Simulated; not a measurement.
Start of a relaxation of Al-slab on GaN-ML (a run towards one local minimum of the spacing) (GaN-ML a predicted or substrate-bound sheet, here free; layers strained to one cell):

```xyz
22
Lattice="5.5548 0.0000 0.0000 -2.7774 4.8106 0.0000 0.0000 0.0000 28.0630" Properties=species:S:1:pos:R:3 pbc="T T T"
Ga     0.9258     1.6035     9.0000
Ga     0.9258     4.8106     9.0000
Ga    -1.8516     3.2070     9.0000
N     -0.9258     4.8106     9.0000
N      1.8516     3.2070     9.0000
N     -0.9258     1.6035     9.0000
Al     0.0000     1.6035    12.1000
Al    -1.3887     4.0088    12.1000
Al     2.7774     1.6035    12.1000
Al     1.3887     4.0088    12.1000
Al     0.0000     0.0000    14.4210
Al    -1.3887     2.4053    14.4210
Al     2.7774     0.0000    14.4210
Al     1.3887     2.4053    14.4210
Al     4.1661     0.8018    16.7419
Al     2.7774     3.2070    16.7419
Al     1.3887     0.8018    16.7419
Al     0.0000     3.2070    16.7419
Al     0.0000     1.6035    19.0629
Al    -1.3887     4.0088    19.0629
Al     2.7774     1.6035    19.0629
Al     1.3887     4.0088    19.0629
```

All values below come from PBE+D3(BJ) (plane waves to 420 eV, PAW). No spin–orbit coupling. Its k-point mesh 9×9×1, Fermi–Dirac width 0.05 eV. A dipole correction is on.

Held fixed: the whole cell; x and y of atoms 15, 16, 17, 18, 19, 20, 21, 22 are held; free forces relaxed under 0.012 eV/Å.

Task: What does it relax into, and how much energy is released?

Result: The energy falls by 0.073 eV, and the end has space group P3, which the start had and the run cannot lower; the largest move of an atom within the cell is 0.066 Å (Al10).

```xyz
22
Lattice="5.5548 0.0000 0.0000 -2.7774 4.8106 0.0000 0.0000 0.0000 28.0630" Properties=species:S:1:pos:R:3 pbc="T T T"
Ga     0.9285     1.6033     9.0374
Ga     0.9246     4.8131     9.0374
Ga    -1.8532     3.2048     9.0374
N     -0.9269     4.8073     8.9345
N      1.8493     3.2096     8.9345
N     -0.9225     1.6042     8.9345
Al    -0.0170     1.6041    12.0365
Al    -1.3797     4.0233    12.0365
Al     2.7774     1.6035    12.0983
Al     1.3968     3.9938    12.0365
Al     0.0000     0.0000    14.4261
Al    -1.3846     2.4073    14.4288
Al     2.7771    -0.0045    14.4288
Al     1.3849     2.4078    14.4288
Al     4.1661     0.8018    16.7444
Al     2.7774     3.2070    16.7444
Al     1.3887     0.8018    16.7444
Al     0.0000     3.2070    16.7516
Al     0.0000     1.6035    19.1207
Al    -1.3887     4.0088    19.1207
Al     2.7774     1.6035    19.1198
Al     1.3887     4.0088    19.1207
```
